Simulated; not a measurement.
A structure of bcc W (1 1 0) on silicon (1 1 0) (film strained to the substrate, faces as cut) off equilibrium:

```xyz
56
Lattice="7.7352 -0.0014 -0.0981 -0.0004 5.4691 -0.1009 0.9819 -0.4530 24.6983" Properties=species:S:1:pos:R:3 pbc="T T T"
Si     4.5131     2.6341     2.9525
Si     0.6891     2.5539     2.9724
Si     6.4429     1.2758     2.9188
Si     2.6214     1.2014     3.0125
Si     6.4437     0.6361     0.6708
Si     2.9020     0.0879     0.9454
Si     0.6270     3.1028     0.6984
Si     4.1642     3.6750     0.8577
Si     0.7156     2.6801     6.8003
Si     4.5905     2.6516     6.7795
Si     2.6425     1.3137     6.8422
Si     6.5309     1.2932     6.7417
Si     2.6370    -0.1061     4.9592
Si     6.4804    -0.1179     4.8295
Si     4.5485     4.0047     4.8521
Si     0.7027     4.0190     4.8355
Si     4.6486     2.7357    10.5864
Si     0.7596     2.7223    10.6962
Si     6.5609     1.3778    10.5752
Si     2.7186     1.3903    10.7034
Si     6.5558    -0.0436     8.6946
Si     2.6695    -0.0230     8.7956
Si     0.7481     4.0619     8.7328
Si     4.6084     4.0870     8.6581
Si     0.8355     3.6385    14.8313
Si     5.0246     3.0646    14.5754
Si     2.7562     0.6372    14.8620
Si     6.3003     1.1925    14.5883
Si     2.7495    -0.0008    12.6158
Si     6.5739     0.0731    12.5235
Si     4.6800     4.1105    12.4834
Si     0.7708     4.1878    12.5593
W      1.8213     2.1728    16.7160
W      6.9514     3.0269    16.5913
W      1.8224    -0.5615    16.8504
W      7.0129     0.2633    16.7244
W      4.4253     1.3167    16.6499
W      4.3651     4.0817    16.6897
W      8.2954     4.0153    18.8931
W      5.7154    -0.5197    18.9827
W      8.2971     1.2972    18.9274
W      5.7207     2.2111    18.9302
W      3.1471     3.1289    18.9645
W      3.1431     0.4140    19.0267
W      7.0373     0.4080    21.2049
W      4.4652     1.3417    21.2500
W      7.0324     3.1622    21.1658
W      4.4594     4.0806    21.2012
W      1.8824    -0.4758    21.3046
W      1.8862     2.2750    21.2367
W      5.8143     2.2098    23.4414
W      3.2268     3.2671    23.5399
W      5.7564    -0.4939    23.5818
W      3.1654     0.5613    23.5074
W      8.3561     1.3835    23.3800
W      8.3581     4.1170    23.4142
```

Computed with PBE (plane waves to 420 eV, PAW). Spin–orbit coupling is left out; the runs are not spin-polarised. Its k-point mesh 4×5×1, Fermi–Dirac width 0.05 eV.

**Question.** What forces act on the atoms (eV/Å, in the order given), and what is the pressure?

**Answer.** 
| atom | Fx | Fy | Fz |
|---|---|---|---|
| Si1 | -0.006 | -0.004 | 0.012 |
| Si2 | -0.013 | 0.002 | 0.015 |
| Si3 | 0.013 | 0.006 | -0.005 |
| Si4 | 0.007 | 0.002 | 0.011 |
| Si5 | 0.016 | 0.033 | -0.046 |
| Si6 | -0.013 | 0.005 | -0.051 |
| Si7 | -0.024 | -0.029 | -0.044 |
| Si8 | 0.021 | -0.020 | -0.034 |
| Si9 | -0.004 | 0.002 | 0.023 |
| Si10 | 0.000 | 0.002 | 0.007 |
| Si11 | 0.000 | -0.001 | -0.016 |
| Si12 | -0.003 | 0.004 | -0.028 |
| Si13 | 0.003 | 0.001 | 0.021 |
| Si14 | -0.009 | 0.004 | 0.015 |
| Si15 | 0.004 | 0.012 | -0.007 |
| Si16 | 0.005 | -0.004 | -0.024 |
| Si17 | 0.012 | 0.005 | -0.004 |
| Si18 | -0.001 | 0.009 | 0.024 |
| Si19 | -0.008 | 0.000 | -0.009 |
| Si20 | -0.011 | -0.005 | 0.009 |
| Si21 | 0.004 | 0.001 | 0.010 |
| Si22 | -0.007 | -0.005 | 0.007 |
| Si23 | 0.003 | -0.001 | -0.022 |
| Si24 | -0.001 | -0.003 | -0.012 |
| Si25 | 0.026 | 0.030 | 0.054 |
| Si26 | -0.014 | 0.030 | 0.031 |
| Si27 | -0.020 | -0.024 | 0.071 |
| Si28 | 0.015 | -0.010 | 0.042 |
| Si29 | 0.005 | -0.018 | -0.013 |
| Si30 | 0.006 | -0.022 | -0.012 |
| Si31 | 0.006 | 0.003 | -0.018 |
| Si32 | -0.001 | 0.011 | -0.023 |
| W33 | 0.008 | 0.019 | 0.002 |
| W34 | 0.010 | -0.008 | 0.028 |
| W35 | 0.009 | 0.008 | -0.045 |
| W36 | -0.033 | 0.040 | -0.001 |
| W37 | -0.028 | -0.037 | 0.034 |
| W38 | 0.034 | -0.055 | -0.029 |
| W39 | -0.063 | 0.000 | 0.027 |
| W40 | -0.003 | -0.013 | 0.005 |
| W41 | 0.004 | -0.003 | 0.000 |
| W42 | -0.011 | 0.012 | -0.003 |
| W43 | 0.019 | 0.011 | 0.005 |
| W44 | 0.052 | -0.002 | 0.043 |
| W45 | -0.053 | -0.001 | -0.047 |
| W46 | -0.008 | 0.016 | -0.018 |
| W47 | -0.009 | -0.016 | -0.001 |
| W48 | 0.005 | -0.012 | 0.001 |
| W49 | 0.015 | 0.010 | -0.009 |
| W50 | 0.031 | 0.017 | -0.020 |
| W51 | -0.036 | 0.066 | 0.031 |
| W52 | 0.003 | -0.010 | -0.030 |
| W53 | -0.012 | 0.023 | -0.031 |
| W54 | 0.051 | -0.065 | 0.012 |
| W55 | 0.009 | -0.007 | 0.053 |
| W56 | -0.010 | -0.007 | 0.011 |

Pressure: 0.92 GPa.
